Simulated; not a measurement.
Start from CdTe in the zinc blende structure (space group F-43m, No. 216; a = 6.6180 Å). Axes: x, y, z lie along the cube axes.

Method: PBE (plane waves to 420 eV, PAW, no spin-orbit coupling).

Before the change:

The band gap comes out as 0.59 eV.

Modification: tensor shear ε_xy = +1.19 % (engineering shear γ = 0.0238), atoms relaxed at fixed cell.

**Question.** How does this affect the stress?

**Answer.** The stress (xx, yy, zz, yz, xz, xy; compression positive) is (0.01, 0.01, 0.00, 0.00, 0.00, -0.44) GPa.

**Question.** What happens to the energy relative to the base?

**Answer.** The energy grows by 1.2 meV/atom.

**Question.** Estimate the effect on the band gap.

**Answer.** The band gap shrinks by 0.06 eV, from 0.59 eV to 0.53 eV.

Spin-orbit coupling, missing from the scalar runs, can matter with Te. The cells carry an imposed strain or load. Whether these cells are dynamically stable was not tested.

The program is a code for electronic structure.
